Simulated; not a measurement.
LiH (rock salt), {111} plane, cut in the gap of 1.16 Å between H and Li layers, slip along 1/2<110>. One fault in a tilted cell, atoms relaxed along the normal alone, height held. The relaxation kept the symmetry of its start, so a lower minimum of less symmetry isn't excluded. Γ-centred 11×11×2 mesh, Fermi-Dirac smearing of 0.05 eV. On the geometry relaxed with PBE (plane waves, PAW), PBE's highest fault energy of the shifts 1/6, 1/3, 1/2 and 2/3 is 0.72 J/m². Spin-orbit coupling is left out.

Question: What does r2SCAN give on the same geometry, and which way does PBE differ? What does the single point cost against one with a GGA (PBEsol)?

Answer: 0.76 J/m²: PBE lies below it by 5 %. The others differ from it by -8 % (LDA), -2 % (PBEsol). A single point costs under twice PBEsol's. r2SCAN is a yardstick, not the exact value, and runs at PBE's lattice, where the bulk stands at -2.7 GPa in LDA, -0.7 GPa in PBEsol, 0.0 GPa in r2SCAN.
